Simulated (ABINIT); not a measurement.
**ABINIT run on Ag₃As (P6_3/mmc, 8 atoms in the cell): self-consistent single point**

Method: LDA (PW92), norm-conserving pseudopotentials (PseudoDojo nc-sr-04 LDA standard) (plane waves; ABINIT).

The input file:

```
# Ag3As, PseudoDojo nc-sr-04 LDA standard
pp_dirpath "./"
pseudos "Ag.upf, As.upf"
acell 3*1.0
rprim
        11.2250492717   -0.0000001166    0.0000000000
        -5.6125245349    9.7211778864    0.0000000000
         0.0000000000    0.0000000000    9.0714601859
natom 8
ntypat 2
znucl 47 33
typat 1 1 1 1 1 1 2 2
xcart
         2.8052240177    1.6195968029    6.8035951394
         2.8073007191    8.1015809669    2.2678650465
         0.0000000336    3.2391936641    2.2678650465
         5.6125247032    6.4819841057    6.8035951394
         8.4198252877    1.6195967446    6.8035951394
        -2.8073005508    8.1015810252    2.2678650465
         5.6125246695    3.2403925511    2.2678650465
         0.0000000673    6.4807852187    6.8035951394
ecut 43 Ha
ixc 7
occopt 3
tsmear 0.00367493
nband 89
kptopt 1
ngkpt 4 4 4
nshiftk 1
shiftk 0 0 0
nstep 100
tolvrs 1.0e-10
prtwf 0
prtden 0
enunit 1
```

Log, with long lists cut:

```
 Symmetries : space group P6_3/m m c (#194); Bravais hP (primitive hexag.)

 -outvars: echo values of preprocessed input variables --------
            acell      1.0000000000E+00  1.0000000000E+00  1.0000000000E+00 Bohr
             ecut      4.30000000E+01 Hartree
           enunit           1
              ixc           7
         kptrlatt        4    0    0      0    4    0      0    0    4
          kptrlen      3.62858407E+01
            natom           8
            nband          89
            ngfft          72      72      54
             nkpt          12
            nstep         100
             nsym          24
           ntypat           2
           occopt           3
            rprim      1.1225049272E+01 -1.1660000000E-07  0.0000000000E+00
                      -5.6125245349E+00  9.7211778864E+00  0.0000000000E+00
                       0.0000000000E+00  0.0000000000E+00  9.0714601859E+00
          spgroup         194
           tolvrs      1.00000000E-10
           tsmear      3.67493000E-03 Hartree
            typat      1  1  1  1  1  1  2  2
             xred      3.3321000000E-01  1.6660500000E-01  7.5000000000E-01
                       6.6679000000E-01  8.3339500000E-01  2.5000000000E-01
                       1.6660500000E-01  3.3321000000E-01  2.5000000000E-01
                       8.3339500000E-01  6.6679000000E-01  7.5000000000E-01
                       8.3339500000E-01  1.6660500000E-01  7.5000000000E-01
                       1.6660500000E-01  8.3339500000E-01  2.5000000000E-01
                       6.6666666667E-01  3.3333333333E-01  2.5000000000E-01
                       3.3333333333E-01  6.6666666667E-01  7.5000000000E-01
            znucl       47.00000   33.00000

== DATASET  1 ==================================================================

 Exchange-correlation functional for the present dataset will be:
  LDA: Perdew-Wang 92 LSD fit to Ceperley-Alder data - ixc=7
 Citation for XC functional:
  J.P.Perdew and Y.Wang, PRB 45, 13244 (1992)

 Real(R)+Recip(G) space primitive vectors, cartesian coordinates (Bohr,Bohr^-1):
 R(1)= 11.2250493 -0.0000001  0.0000000  G(1)=  0.0890865  0.0514341  0.0000000
 R(2)= -5.6125245  9.7211779  0.0000000  G(2)=  0.0000000  0.1028682  0.0000000
 R(3)=  0.0000000  0.0000000  9.0714602  G(3)=  0.0000000  0.0000000  0.1102358
 Unit cell volume ucvol=  9.8988409E+02 bohr^3
 Angles (23,13,12)=  9.00000000E+01  9.00000000E+01  1.20000000E+02 degrees

 getcut: wavevector=  0.0000  0.0000  0.0000  ngfft=  72  72  54
         ecut(hartree)=     43.000   => boxcut(ratio)=   2.01659

12 -1012 2 -1 1484                            pspcod,pspxc,lmax,lloc,mmax
     nproj     2     2     2

12 -1012 2 -1 1326                            pspcod,pspxc,lmax,lloc,mmax
     nproj     2     2     2

   3.20558187E+04                                ecore*ucvol(ha*bohr**3)

_setup2: Arith. and geom. avg. npw (full set) are   13329.172   13329.165

--- !BeginCycle
solver: {iscf: 7, nstep: 100, nline: 4, wfoptalg: 0, }
tolerances: {tolvrs: 1.00E-10, }
...

     iter   Etot(hartree)      deltaE(h)  residm     vres2
 ETOT  1  -1139.8287933563    -1.140E+03 5.323E-01 2.704E+03
 ETOT  2  -1141.1183377006    -1.290E+00 1.450E-02 4.662E+03
 ETOT  3  -1141.8072883333    -6.890E-01 4.906E-03 1.492E+02
 ETOT  4  -1141.8192199556    -1.193E-02 2.563E-03 3.488E+01
 ETOT  5  -1141.8235324899    -4.313E-03 2.370E-03 1.583E+00
 ETOT  6  -1141.8237189919    -1.865E-04 1.445E-03 5.644E-03
 ETOT  7  -1141.8237195954    -6.036E-07 8.440E-04 8.788E-04
 ETOT  8  -1141.8237196976    -1.022E-07 1.016E-03 7.778E-06
 ETOT  9  -1141.8237196982    -6.291E-10 3.688E-04 1.846E-06
 ETOT 10  -1141.8237196985    -2.501E-10 6.494E-04 9.169E-10
 ETOT 11  -1141.8237196985    -2.728E-12 1.908E-04 5.916E-12

 At SCF step   11       vres2   =  5.92E-12 < tolvrs=  1.00E-10 =>converged.

 Cartesian components of stress tensor (hartree/bohr^3)
  sigma(1 1)=  3.42608639E-04  sigma(3 2)=  0.00000000E+00
  sigma(2 2)=  3.42608638E-04  sigma(3 1)=  0.00000000E+00
  sigma(3 3)=  3.48225770E-04  sigma(2 1)=  9.71300767E-14

 ----iterations are completed or convergence reached----

 reduced coordinates (array xred) for    8 atoms
       0.333210000000      0.166605000000      0.750000000000
       0.666790000000      0.833395000000      0.250000000000
       0.166605000000      0.333210000000      0.250000000000
       0.833395000000      0.666790000000      0.750000000000
       0.833395000000      0.166605000000      0.750000000000
       0.166605000000      0.833395000000      0.250000000000
       0.666666666667      0.333333333333      0.250000000000
       0.333333333333      0.666666666667      0.750000000000
 cartesian forces (eV/Angstrom) at end:
    1     -0.08444535958210    -0.04875454991684     0.00000000000000
    2      0.08444535958210     0.04875454991684     0.00000000000000
    3     -0.00000000101287    -0.09750910158754    -0.00000000000000
    4      0.00000000101287     0.09750910158754    -0.00000000000000
    5      0.08444535856923    -0.04875455167070    -0.00000000000000
    6     -0.08444535856923     0.04875455167070    -0.00000000000000
    7      0.00000000000000    -0.00000000000000    -0.00000000000000
    8     -0.00000000000000    -0.00000000000000    -0.00000000000000
 frms,max,avg= 4.8754551E-02 9.7509102E-02   0.000E+00  0.000E+00  0.000E+00 e/A
 length scales=  1.000000000000  1.000000000000  1.000000000000 bohr
              =  0.529177208590  0.529177208590  0.529177208590 angstroms
 Fermi (or HOMO) energy (eV) =   8.79305   Average Vxc (eV)= -12.54079
 Eigenvalues (   eV  ) for nkpt=  12  k points:
 kpt#   1, nband= 89, wtk=  0.01563, kpt=  0.0000  0.0000  0.0000 (reduced coord)
 -82.92134  -82.91339  -82.91339  -82.91275  -82.90914  -82.90914  -46.52776  -46.52165
 -46.50936  -46.49193  -46.49193  -46.48336  -46.48336  -46.48252  -46.48252  -46.45476
 -46.44955  -46.44955  -46.43571  -46.43571  -46.43560  -46.42893  -46.42893  -46.42377
   [... 9 lines left out ...]
 prteigrs : prtvol=0 or 1, do not print more k-points.

--- !EnergyTerms
comment             : Components of total free energy in Hartree
kinetic             :  4.69348151515382E+02
hartree             :  2.76980804364697E+02
xc                  : -1.84763999261539E+02
Ewald energy        : -7.54479766992217E+02
psp_core            :  3.23834064113640E+01
local_psp           : -8.65561994021191E+02
non_local_psp       : -1.15726506532589E+02
internal            : -1.14181990451609E+03
'-kT*entropy'       : -3.81518240538930E-03
total_energy        : -1.14182371969850E+03
total_energy_eV     : -3.10706035371689E+04
band_energy         : -1.05885812559509E+02
...

-Cartesian components of stress tensor (GPa)         [Pressure= -1.0135E+01 GPa]
- sigma(1 1)=  1.00798925E+01  sigma(3 2)=  0.00000000E+00
- sigma(2 2)=  1.00798924E+01  sigma(3 1)=  0.00000000E+00
- sigma(3 3)=  1.02451541E+01  sigma(2 1)=  2.85766503E-09

 Calculation completed.
```

The run converged in 11 iterations.

The starting cell comes from a database of computed structures (which also holds hypothetical and non-ambient phases and stackings), without a prior relaxation at this level. With a pressure of about -10 GPa the cell is away from its equilibrium volume at this level. The run gives no clean gap (levels at the Fermi energy touch, overlap or are partly filled at this smearing), which alone does not show that the compound is a metal.

Cost on one core of a shared machine: roughly 20 min.
